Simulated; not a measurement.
The starting structures come from a database of crystals and need not be the phases stable at ambient conditions.

 Where the default PAW files enter, the runs use the earlier of the program's two default sets.

## Evanescent states of AlInSb2 (P-4m2, not sure to be the ambient phase, 4 atoms a cell, 32.2 Å³ an atom) along the normal of (111)

Computed with r2SCAN (plane waves, PAW).

No gap correction and no spin-orbit coupling.

Energies count from the valence-band top; κ is the least over a 6×4 mesh across the current.

```tsv
E (eV)	κ (1/Å)	where
0.03	0.022	Γ
0.09	0.036	Γ
0.15	0.044	Γ
0.21	0.049	Γ
0.27	?	Γ
0.33	?	Γ
0.39	?	Γ
0.45	?	Γ
0.51	?	Γ
0.57	?	Γ
0.63	?	Γ
0.69	?	Γ
0.75	0.047	Γ
0.81	0.041	Γ
0.87	0.031	Γ
0.93	0.010	Γ
```

Problem. Complete the blanks.

Solution. 
- 0.27, κ (1/Å): 0.053
- 0.33, κ (1/Å): 0.056
- 0.39, κ (1/Å): 0.058
- 0.45, κ (1/Å): 0.059
- 0.51, κ (1/Å): 0.059
- 0.57, κ (1/Å): 0.057
- 0.63, κ (1/Å): 0.055
- 0.69, κ (1/Å): 0.052
